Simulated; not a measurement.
The complex Cu vacancy + Os on the Cu site in fcc Cu (the Cu site; Cu 2.57 Å away) and its isolated parts, neutral cells.

Method: PBE, PAW (plane waves to 420 eV). Details: 32-site cell; 6×6×6 shifted k-points; no Hubbard U; not converged in cell size; the relaxation kept the symmetry of the starting site.

| defect | charge | E_f, elements as references (eV) |
|---|---|---|
| Cu vacancy | 0 | 1.11 |
| Os on the Cu site | 0 | 1.50 |

Q: Is the complex bound, and by how much?

A: The complex has E_f = 2.75 eV: 1.11 + 1.50 − (2.75) = -0.14 eV, so the complex is not bound in this cell: the neighbouring parts cost more than the isolated ones. No larger cell was run to test how far this value depends on cell size.
